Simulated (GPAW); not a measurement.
Worked example: self-consistent single point of SrO (I4mm, 2 atoms in the cell) in GPAW.

Method: PBEsol, GPAW PAW datasets PBEsol (made by gpaw-setup) (plane waves; GPAW).

The change in words: 1 x 1 x 1 supercell, one Sr atom moved by 0.02 angstrom along z. Reference geometry:
```
CELL_PARAMETERS angstrom
      0.00000     2.56710     2.56710
      2.56710     0.00000     2.56710
      2.56710     2.56710     0.00000
ATOMIC_POSITIONS crystal
  Sr 0.00000 0.00000 0.00000
  O  0.50000 0.50000 0.50000
```

Reference input (self-consistent single point, DFT PBEsol, plane waves, GPAW PAW datasets PBEsol (made by gpaw-setup)): mode = pw; ecut = 950 eV; xc = PBEsol; kpts = 5 5 5; mesh shift (steps) = 0 0 0; occupations.name = fermi-dirac; occupations.width = 0.05 eV; nbands = -6; convergence.density = 1e-05 e/electron; convergence.bands = -4; symmetry.symmorphic = false; symmetry.tolerance = 0.0005. This run's input differs from it in these lines:

```diff
@@ -8,3 +8,3 @@
                     [2.567100, 2.567100, 0.000000]],
-              positions=[[0.000000, 0.000000, 0.000000],
+              positions=[[-0.000000, -0.000000, 0.019998],
                          [2.567100, 2.567100, 2.567100]],
```

The program printed (abridged):

```
     iter     time        total  log10-change:
                         energy   eigst   dens
iter:   1 --:--:--   -14.332070   +2.13
iter:   2 --:--:--   -13.878368   +0.47  -0.98
iter:   3 --:--:--   -12.929805   -0.64  -1.04
iter:   4 --:--:--   -12.880272   -1.54  -1.30
iter:   5 --:--:--   -12.884195   -2.11  -1.54
iter:   6 --:--:--   -12.883903c  -3.03  -2.33
iter:   7 --:--:--   -12.887367c  -2.94  -2.44
iter:   8 --:--:--   -12.883905c  -3.01  -2.30
iter:   9 --:--:--   -12.883562c  -4.06  -2.86
iter:  10 --:--:--   -12.883473c  -5.11  -3.17
iter:  11 --:--:--   -12.883466c  -5.89  -3.77
iter:  12 --:--:--   -12.883466c  -8.06c -4.37
iter:  13 --:--:--   -12.883467c  -7.75c -4.40
iter:  14 --:--:--   -12.883467c  -7.27  -4.45
iter:  15 --:--:--   -12.883467c  -7.27  -4.63
iter:  16 --:--:--   -12.883467c  -8.03c -4.57
iter:  17 --:--:--   -12.883467c  -8.26c -4.97
iter:  18 --:--:--   -12.883467c -10.36c -5.52c
Converged after 18 iterations.

Energy contributions relative to reference atoms: (reference = -88478.552581)

Kinetic:        +14.559744
Potential:      -12.073754
External:        +0.000000
XC:             -15.224619
Entropy (-ST):   -0.000000
Local:           -0.144837
SIC:             +0.000000
--------------------------
Free energy:    -12.883467
Extrapolated:   -12.883467

Showing only first 2 kpts
 Kpt  Band  Eigenvalues  Occupancy
  0     6      4.97334    2.00000
  0     7      4.97363    2.00000
  0     8      8.86205    0.00000
  0     9     11.22099    0.00000

  1     6      4.85535    2.00000
  1     7      4.85670    2.00000
  1     8      9.79190    0.00000
  1     9     10.37662    0.00000

Fermi level: 6.09150

Gap: 3.434 eV
Transition (v -> c):
   [... lines left out ...]
Direct/indirect transitions are different
Direct gap: 3.531 eV
Transition at: (s=0, k=15, n=7, [0.40, 0.40, 0.00])
Energy (eV): -12.883467

Forces in eV/Ang:
  0 Sr    0.00000    0.00000   -0.04329
  1 O     0.00000    0.00000    0.04313

Stress tensor:
    -0.000031     0.000000    -0.000000
     0.000000    -0.000031     0.000000
    -0.000000     0.000000    -0.000315
Stress (GPa, Voigt): [-0.005  -0.005  -0.0505  0.     -0.      0.    ]
```

The run converged in 18 iterations. GPAW prints stress with tension positive. Against the reference run the free energy hardly moves (within 1 meV/atom), the largest force goes from 0.000 to 0.043 eV/Å and the gap on the mesh moves little (3.433 to 3.434 eV).

At such cutoffs GPAW's stress carries a finite-basis (Pulay) error, which enters relaxed cells too; its log prints stress with tension positive.

The starting cell has typed, rounded lattice constants, without a prior relaxation at this level. Its lattice was rescaled by up to half a per cent. For this run, on top of that: 1 x 1 x 1 supercell, one Sr atom moved by 0.02 angstrom along z.
